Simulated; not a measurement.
# Variants of one calculation on ZrO2 (P2_1/c, 12 atoms in the cell)

```
ZrO2
1.0
    5.14059     0.00000     0.00000
    0.00000     5.21452     0.00000
   -0.87159     0.00000     5.24390
Zr O
4 8
Direct
  0.72369   0.95785   0.79040
  0.27631   0.04215   0.20960
  0.27631   0.45785   0.70960
  0.72369   0.54215   0.29040
  0.06921   0.16629   0.84383
  0.93079   0.83371   0.15617
  0.93079   0.66629   0.65617
  0.06921   0.33371   0.34383
  0.55070   0.25742   0.02140
  0.44930   0.74258   0.97860
  0.44930   0.75742   0.47860
  0.55070   0.24258   0.52140
```

Base run A: HSE06, PAW files made with PBE run with an electronic-structure code, self-consistent single point.

Its settings: basis.ecutwfc = 30.9 Ry; kpoints.mp_grid.grid = 2 2 2; hamiltonian.xc = hse06; hamiltonian.pseudopotentials = {kind: paw} (the program's default PAW files); scf.occupations.method = gaussian; scf.occupations.width = 0.0007 Ry.

The starting cell comes from a database of computed structures (which also holds hypothetical and non-ambient phases and stackings), without a prior relaxation at this level. Its lattice was rescaled by a random factor within 2.5 % of one. The program's pressure includes its estimate of the finite-basis (Pulay) stress.

ΔF is the free energy per atom less that of run A. A dash stands where there is no value to compare (another energy zero or no entropy term, no result, no spin, no clean gap, or a mesh too coarse for one). Total energies depend on the potentials, the functional and any Hubbard or dispersion term, so they are compared only between runs that share all of them.

Runs D sample the zone with one or two k-points, far too few for so small a cell.

| run | change | ΔF (meV/atom) | pressure (GPa) | largest force (eV/Å) | gap on the mesh (eV) | k-points |
|---|---|---|---|---|---|---|
| A | base | 0.00 | -0.76 | 0.137 | 5.231 | 8 |
| B | hamiltonian.xc: hse06 → pbe [PBE] | – | 5.30 | 0.073 | 3.680 | 8 |
| C | hamiltonian.xc: hse06 → pbe0 [PBE0] | – | -0.68 | 0.137 | 5.997 | 8 |
| D | kpoints.mp_grid.grid: 2 2 2 → 1 1 1 | 166.1 | 2.23 | 0.436 | 5.649 | 1 |
| E | scf.convergence.dr2_threshold: default (1e-07 eV) → 1e-05 eV | 0.00 | -0.76 | 0.137 | 5.231 | 8 |
| F | scf.mixing.algorithm: default (the program chose MSR1) → anderson; scf.mixing.beta: default → 0.2 | 0.00 | -0.76 | 0.137 | 5.231 | 8 |
| G | basis.precision: default → f64 | 0.00 | -0.76 | 0.137 | 5.231 | 8 |

Run D against A: The free energy rises by 166 meV/atom, the pressure goes from -0.76 to 2.23 GPa, the largest force goes from 0.137 to 0.436 eV/Å and the gap on the mesh goes from 5.231 to 5.649 eV.

Run C against A: The pressure moves little (-0.76 to -0.68 GPa), the largest force stays at 0.137 eV/Å and the gap on the mesh goes from 5.231 to 5.997 eV.

Run B against A: The pressure goes from -0.76 to 5.30 GPa, the largest force goes from 0.137 to 0.073 eV/Å and the gap on the mesh goes from 5.231 to 3.680 eV.

Keys are those of the program.
